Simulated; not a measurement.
An input for (BaTiO3)4/(CaTiO3)4 cubic perovskite (001) superlattice on BaTiO3 (BaTiO3 and CaTiO3 held in this type, which need not be the stable form; untilted and non-polar, as the cell's symmetry holds it, where a distortion can lie lower):

Input:
```yaml
crystal:
  lattice:
    - [4.019289037, 0.0, 0.0]
    - [0.0, 4.019289037, 0.0]
    - [0.0, 0.0, 31.139541301]
  atoms:
    - { symbol: Ba, position: [0.0, 0.0, 0.0] }
    - { symbol: O, position: [0.5, 0.5, 0.0] }
    - { symbol: Ti, position: [0.5, 0.5, 0.0645367] }
    - { symbol: O, position: [0.5, 0.0, 0.0645367] }
    - { symbol: O, position: [0.0, 0.5, 0.0645367] }
    - { symbol: Ba, position: [0.0, 0.0, 0.1290735] }
    - { symbol: O, position: [0.5, 0.5, 0.1290735] }
    - { symbol: Ti, position: [0.5, 0.5, 0.1936102] }
    - { symbol: O, position: [0.5, 0.0, 0.1936102] }
    - { symbol: O, position: [0.0, 0.5, 0.1936102] }
    - { symbol: Ba, position: [0.0, 0.0, 0.258147] }
    - { symbol: O, position: [0.5, 0.5, 0.258147] }
    - { symbol: Ti, position: [0.5, 0.5, 0.3226837] }
    - { symbol: O, position: [0.5, 0.0, 0.3226837] }
    - { symbol: O, position: [0.0, 0.5, 0.3226837] }
    - { symbol: Ba, position: [0.0, 0.0, 0.3872204] }
    - { symbol: O, position: [0.5, 0.5, 0.3872204] }
    - { symbol: Ti, position: [0.5, 0.5, 0.4517572] }
    - { symbol: O, position: [0.5, 0.0, 0.4517572] }
    - { symbol: O, position: [0.0, 0.5, 0.4517572] }
    - { symbol: Ca, position: [0.0, 0.0, 0.5122204] }
    - { symbol: O, position: [0.5, 0.5, 0.5122204] }
    - { symbol: Ti, position: [0.5, 0.5, 0.5726837] }
    - { symbol: O, position: [0.5, 0.0, 0.5726837] }
    - { symbol: O, position: [0.0, 0.5, 0.5726837] }
    - { symbol: Ca, position: [0.0, 0.0, 0.633147] }
    - { symbol: O, position: [0.5, 0.5, 0.633147] }
    - { symbol: Ti, position: [0.5, 0.5, 0.6936102] }
    - { symbol: O, position: [0.5, 0.0, 0.6936102] }
    - { symbol: O, position: [0.0, 0.5, 0.6936102] }
    - { symbol: Ca, position: [0.0, 0.0, 0.7540735] }
    - { symbol: O, position: [0.5, 0.5, 0.7540735] }
    - { symbol: Ti, position: [0.5, 0.5, 0.8145367] }
    - { symbol: O, position: [0.5, 0.0, 0.8145367] }
    - { symbol: O, position: [0.0, 0.5, 0.8145367] }
    - { symbol: Ca, position: [0.0, 0.0, 0.875] }
    - { symbol: O, position: [0.5, 0.5, 0.875] }
    - { symbol: Ti, position: [0.5, 0.5, 0.9354633] }
    - { symbol: O, position: [0.5, 0.0, 0.9354633] }
    - { symbol: O, position: [0.0, 0.5, 0.9354633] }
basis:
  ecutwfc: 420
  ecutrho_ratio: 4
  xc_grid: 2
kpoints:
  mp_grid: { grid: [6, 6, 1] }
hamiltonian:
  xc: pbe
  dispersion: none
  pseudopotentials: { kind: paw }
scf:
  n_extra_bands: 22
  occupations: { method: fermi_dirac, width: 0.01 }
output:
  forces: true
  stress: true
  eigenstates:
    kpoints:
      - [0, 0, 0]
      - [0, 0, 0.5]
      - [0.5, 0.5, 0]
      - [0.5, 0, 0]
      - [0, 0.5, 0]
    e_range: [-4.0, 6.0]
    localisation: true
relax:
  f_tol: 0.02
  max_steps: 60
  cell: { fix: [a, b, angles], stress_tol: 0.08 }
```

Level of theory: PBE (plane waves to 420 eV, PAW). No spin–orbit coupling; the runs are not spin-polarised. Its k-point mesh 6×6×1, Fermi–Dirac width 0.01 eV.

Task: Write the closing report of this run, without the band table and long remarks, to eight decimals at most.

Result: 
```
SCF converged after 6 iterations
Free energy (F): -64745.032225 eV
Harris-Foulkes:  -64745.032225 eV  (|F-HF|=3.64e-11)
Internal energy: -64745.032225 eV  (E = F + TS)
E sigma→0 (E₀):  -64745.032225 eV
Fermi energy:    10.219694 eV
--- Per-component energies (eV) ---
  E_band       = -1841.626059
  E_kinetic    = 8165.982577
  E_local      = -19274.234561  (includes V_loc(G=0)·N_el)
  E_nonlocal   = 1647.735595
  E_hartree    = 7348.407416
  E_xc         = -3797.248701
  E_vxc        = -4496.127343  (∫ρ·V_xc dr)
  E_paw        = -36482.678014  (= ΣΔE_a)
  E_vpaw       = -2581.856279  (= ΣTr[D̂ρ^β])
  E_aug_tail   = 0.059043  (compensation charges beyond the density's cutoff)
  E_ewald      = -22353.055580
  E_smearing   = 0.000000  (= −TS)
  E_closure    = 0.000000  (closes the sum)
  Σ components = -64745.032225   (vs F -64745.032225, Δ=0.00e0)
--- Forces (eV/Å), atoms counted from 1 ---
  atom   1  Ba     0.00000000     0.00000000     0.00178616
  atom   2  O      0.00000000     0.00000000    -0.00011799
  atom   3  Ti     0.00000000     0.00000000     0.00010808
  atom   4  O      0.00000000     0.00000000    -0.00056162
  atom   5  O      0.00000000     0.00000000    -0.00056162
  atom   6  Ba     0.00000000     0.00000000     0.00159326
  atom   7  O      0.00000000     0.00000000     0.00056403
  atom   8  Ti     0.00000000     0.00000000     0.00000000
  atom   9  O      0.00000000     0.00000000     0.00000000
  atom  10  O      0.00000000    0.00000000     0.00000000
  atom  11  Ba     0.00000000     0.00000000    -0.00159326
  atom  12  O      0.00000000     0.00000000    -0.00056403
  atom  13  Ti     0.00000000     0.00000000    -0.00010808
  atom  14  O      0.00000000     0.00000000     0.00056162
  atom  15  O      0.00000000     0.00000000     0.00056162
  atom  16  Ba     0.00000000     0.00000000    -0.00178616
  atom  17  O      0.00000000     0.00000000     0.00011799
  atom  18  Ti     0.00000000     0.00000000     0.00803947
  atom  19  O     0.00000000     0.00000000    -0.00062983
  atom  20  O     0.00000000     0.00000000    -0.00062983
  atom  21  Ca     0.00000000     0.00000000    -0.00097641
  atom  22  O      0.00000000     0.00000000    -0.00783177
  atom  23  Ti     0.00000000     0.00000000     0.00390105
  atom  24  O      0.00000000     0.00000000     0.00055329
  atom  25  O      0.00000000     0.00000000     0.00055329
  atom  26  Ca     0.00000000     0.00000000    -0.00279659
  atom  27  O     0.00000000     0.00000000    -0.00063640
  atom  28  Ti     0.00000000     0.00000000     0.00000000
  atom  29  O     0.00000000     0.00000000     0.00000000
  atom  30  O      0.00000000     0.00000000     0.00000000
  atom  31  Ca     0.00000000     0.00000000     0.00279659
  atom  32  O     0.00000000     0.00000000     0.00063640
  atom  33  Ti     0.00000000     0.00000000    -0.00390105
  atom  34  O      0.00000000     0.00000000    -0.00055329
  atom  35  O      0.00000000     0.00000000    -0.00055329
  atom  36  Ca     0.00000000     0.00000000     0.00097641
  atom  37  O      0.00000000     0.00000000     0.00783177
  atom  38  Ti     0.00000000     0.00000000    -0.00803947
  atom  39  O      0.00000000     0.00000000     0.00062983
  atom  40  O     0.00000000     0.00000000     0.00062983
  max |Σ_I F_I| component: 1.73e-18 eV/Å
--- Stress (GPa, compression-positive) ---
       -5.309782       0.000000       0.000000
        0.000000      -5.309782       0.000000
        0.000000       0.000000       0.060495
  P = ⅓ Tr σ = -3.5197 GPa (-35.197 kbar)
--- Relaxed structure (5 steps of the walk, 5 accepted, 1 SCFs on fresh bases) ---
  F+E_penalty+E_count = -64745.03222524 eV   max|allowed force component| = 8.039e-3 eV/Å   (the final SCF, on the basis selected at the relaxed cell)
  cell:  # Å, volume = 505.5939 Å³
    - [4.01928904, 0.0, 0.0]
    - [0.0, 4.01928904, 0.0]
    - [0.0, 0.0, 31.29704617]
  atoms:
    - { symbol: Ba, position: [0.0, 0.0, 0.00085991] }
    - { symbol: O, position: [0.5, 0.5, 0.00119603] }
    - { symbol: Ti, position: [0.5, 0.5, 0.06515388] }
    - { symbol: O, position: [0.5, 0.0, 0.06509494] }
    - { symbol: O, position: [0.0, 0.5, 0.06509494] }
    - { symbol: Ba, position: [0.0, 0.0, 0.12941506] }
    - { symbol: O, position: [0.5, 0.5, 0.12942394] }
    - { symbol: Ti, position: [0.5, 0.5, 0.19361022] }
    - { symbol: O, position: [0.5, 0.0, 0.19361022] }
    - { symbol: O, position: [0.0, 0.5, 0.19361022] }
    - { symbol: Ba, position: [0.0, 0.0, 0.25780538] }
    - { symbol: O, position: [0.5, 0.5, 0.25779649] }
    - { symbol: Ti, position: [0.5, 0.5, 0.32206656] }
    - { symbol: O, position: [0.5, 0.0, 0.32212549] }
    - { symbol: O, position: [0.0, 0.5, 0.32212549] }
    - { symbol: Ba, position: [0.0, 0.0, 0.38636052] }
    - { symbol: O, position: [0.5, 0.5, 0.38602441] }
    - { symbol: Ti, position: [0.5, 0.5, 0.45061653] }
    - { symbol: O, position: [0.5, 0.0, 0.45211492] }
    - { symbol: O, position: [0.0, 0.5, 0.45211492] }
    - { symbol: Ca, position: [0.0, 0.0, 0.51071834] }
    - { symbol: O, position: [0.5, 0.5, 0.51096770] }
    - { symbol: Ti, position: [0.5, 0.5, 0.57195084] }
    - { symbol: O, position: [0.5, 0.0, 0.57194949] }
    - { symbol: O, position: [0.0, 0.5, 0.57194949] }
    - { symbol: Ca, position: [0.0, 0.0, 0.63262578] }
    - { symbol: O, position: [0.5, 0.5, 0.63272907] }
    - { symbol: Ti, position: [0.5, 0.5, 0.69361022] }
    - { symbol: O, position: [0.5, 0.0, 0.69361022] }
    - { symbol: O, position: [0.0, 0.5, 0.69361022] }
    - { symbol: Ca, position: [0.0, 0.0, 0.75459465] }
    - { symbol: O, position: [0.5, 0.5, 0.75449136] }
    - { symbol: Ti, position: [0.5, 0.5, 0.81526959] }
    - { symbol: O, position: [0.5, 0.0, 0.81527095] }
    - { symbol: O, position: [0.0, 0.5, 0.81527095] }
    - { symbol: Ca, position: [0.0, 0.0, 0.87650209] }
    - { symbol: O, position: [0.5, 0.5, 0.87625273] }
    - { symbol: Ti, position: [0.5, 0.5, 0.93660390] }
    - { symbol: O, position: [0.5, 0.0, 0.93510552] }
    - { symbol: O, position: [0.0, 0.5, 0.93510552] }
```

Cost: very roughly 4 core-minutes.
